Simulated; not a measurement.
Density of states of Sr3Bi2 (Pm-3m, 5 atoms in the cell).

```
Sr3Bi2
1.0
    6.10004     0.00000     0.00000
    0.00000     6.10004     0.00000
    0.00000     0.00000     6.10004
Sr Bi
3 2
Direct
  0.00000   0.50000   0.50000
  0.50000   0.00000   0.50000
  0.50000   0.50000   0.00000
  0.00000   0.00000   0.00000
  0.50000   0.50000   0.50000
```

Level of theory: LDA (PW92), default PAW files made with PBE (plane waves).

SCF settings: basis.ecutwfc = 420 eV; kpoints.mp_grid.grid = 6 6 6; hamiltonian.xc = lda; hamiltonian.pseudopotentials = {kind: paw} (the program's default PAW files); scf.occupations.method = gaussian; scf.occupations.width = 0.05 eV. Keys of the DOS step: output.dos.nscf_kmesh.grid = 9 9 9; output.dos.method = {smearing: {sigma: 0.02}} eV.

The starting cell comes from a database of computed structures (which also holds hypothetical and non-ambient phases and stackings), without a prior relaxation at this level. Its lattice was rescaled by a random factor within 2.5 % of one. Spin-orbit coupling is off.

Total DOS (both spins), as means of the tabulated values in each energy bin; the zero is the program's Fermi level or highest filled level, and the curve is cut to this window:

| E (eV) | states/eV/cell |
|---|---|
| -7.88 | 0.00 |
| -7.62 | 0.00 |
| -7.38 | 0.00 |
| -7.12 | 0.00 |
| -6.88 | 0.00 |
| -6.62 | 0.00 |
| -6.38 | 0.00 |
| -6.12 | 0.00 |
| -5.88 | 0.00 |
| -5.62 | 0.00 |
| -5.38 | 0.00 |
| -5.12 | 0.00 |
| -4.88 | 0.00 |
| -4.62 | 0.00 |
| -4.38 | 0.00 |
| -4.12 | 0.00 |
| -3.88 | 0.00 |
| -3.62 | 0.00 |
| -3.38 | 0.00 |
| -3.12 | 3.09 |
| -2.88 | 4.97 |
| -2.62 | 2.51 |
| -2.38 | 4.01 |
| -2.12 | 2.03 |
| -1.88 | 3.14 |
| -1.62 | 2.71 |
| -1.38 | 4.85 |
| -1.12 | 7.59 |
| -0.88 | 8.99 |
| -0.62 | 2.97 |
| -0.38 | 0.87 |
| -0.12 | 0.26 |
| 0.12 | 0.22 |
| 0.38 | 0.70 |
| 0.62 | 1.30 |
| 0.88 | 3.37 |

Without spin-orbit coupling, the filled and empty bands meet in a threefold level at Γ, within 0.02 eV of zero. The curve's height right at zero hangs on the 9 × 9 × 9 mesh and the 0.02 eV broadening, so it isn't a converged density of states at the Fermi level. Small ups and downs between neighbouring bins can also come from this mesh.

Keys are those of the program.
